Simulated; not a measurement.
ZnSiP2: energy against strain

ZnSiP2 (chalcopyrite, I-42d, 19.341 Å³/atom and stress up to 0.01 GPa in the relaxed cell, c along z) under a strain ε along a (axis x), the other axes held. PBE in a plane-wave DFT program (PAW, default set), 420 eV, 9×9×9 Γ-centred mesh, Fermi-Dirac smearing 0.05 eV; ions are relaxed, or left where forces stay under 0.02 eV/Å, within the symmetry of each cell.

Here s stands for strain and y for E less E0.

```csv
strain (%),E less E0 (meV/atom)
-3.00,?
-1.50,1.86
-0.75,0.46
0.00,0.00
0.75,0.45
1.50,1.80
```

The 5 complete rows are fitted with a parabola, y against s. Least squares gives y = -0.002 - 0.0173·s + 0.8140·s². Residuals (row less fit): 0.005, -0.009, 0.002, 0.007, -0.004; standard error 0.009 (degrees of freedom: 2). Twice the quadratic coefficient over the volume, 2 × 0.8140 meV × 10⁴ × 0.1602 / 19.341 Å³, is the elastic constant C11 = 134.9 ± 0.7 GPa (± standard error of the fit, which holds the terms cut off).

Q: Estimate the missing y (s = -3.00); what did the run itself give?

A: y = -0.002 - 0.0173 × (-3.00) + 0.8140 × (-3.00)² = 7.376 meV/atom. The calculation gives 7.52 meV/atom, 0.144 meV/atom above the prediction (1.9 % of the range of y in the table). The row lies outside the fitted rows, so this is an extrapolation. From the scatter of the fitted rows alone, a prediction at this place has a standard error of 0.037 meV/atom, so the miss is 3.9 times that.

A polynomial of degree 3 through the 8 other runs of the series gives 7.53 there, so most of the miss is curvature that the fit leaves out. Rows are the converged runs of the series near zero and its far end; series whose fitted rows scatter by over a few per cent of the range, as at a crossing or softening among them, aren't shown in this form, nor equations of state whose B0' disagrees with the runs' pressures. Most that stay on the fit to the last digits aren't either.
